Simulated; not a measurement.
**Response to strain in BN**

Consider BN in the zinc blende structure (space group F-43m, No. 216).

```
BN
1.0
    0.00000     1.81234     1.81234
    1.81234     0.00000     1.81234
    1.81234     1.81234     0.00000
B N
1 1
Direct
  0.00000   0.00000   0.00000
  0.25000   0.25000   0.25000
```

Cartesian axes are those of the cell as printed.

Strains are applied to the cell and any free atomic positions relax; under biaxial strain the out-of-plane vector relaxes too.

Level of theory: PBE, spin-orbit coupling left out.

Notes on the quantities. pressure: mean of the normal stresses, compression positive; energy relative to the base: free energy F.

| variant | band gap | pressure | energy relative to the base | gap character |
|---|---|---|---|---|
| base | 4.46 eV | 0.00 GPa | 0 meV/atom | – |
| biaxial strain −3.00 %, plane normal [001], relaxed out of plane | 4.11 eV | 19.52 GPa | +31 meV/atom | indirect, Γ → X |
| biaxial strain −2.50 %, plane normal [001], relaxed out of plane | 4.17 eV | 15.97 GPa | +21 meV/atom | indirect, Γ → X |
| biaxial strain −2.00 %, plane normal [001], relaxed out of plane | 4.23 eV | 12.54 GPa | +14 meV/atom | indirect, Γ → X |
| biaxial strain −1.00 %, plane normal [001], relaxed out of plane | 4.35 eV | (withheld) | +3.3 meV/atom | indirect, Γ → X |
| biaxial strain −0.50 %, plane normal [001], relaxed out of plane | 4.41 eV | 2.96 GPa | +0.8 meV/atom | indirect, Γ → X |
| biaxial strain +0.50 %, plane normal [001], relaxed out of plane | (withheld) | -2.86 GPa | +0.8 meV/atom | indirect, Γ → M |
| biaxial strain +1.00 %, plane normal [001], relaxed out of plane | 4.20 eV | -5.61 GPa | (withheld) | indirect, Γ → M |
| biaxial strain +1.50 %, plane normal [001], relaxed out of plane | 4.07 eV | -8.27 GPa | +7.1 meV/atom | indirect, Γ → M |
| biaxial strain +3.00 %, plane normal [001], relaxed out of plane | (withheld) | -15.68 GPa | +27 meV/atom | indirect, Γ → M |

### Question
What belongs in the blanks?

### Answer

- biaxial strain −1.00 %, plane normal [001], relaxed out of plane, pressure: 6.04 GPa
- biaxial strain +0.50 %, plane normal [001], relaxed out of plane, band gap: 4.33 eV
- biaxial strain +1.00 %, plane normal [001], relaxed out of plane, energy relative to the base: +3.2 meV/atom
- biaxial strain +3.00 %, plane normal [001], relaxed out of plane, band gap: 3.71 eV

No phonon test of stability was made. Labels are those of the standard path for the cell's own space group.
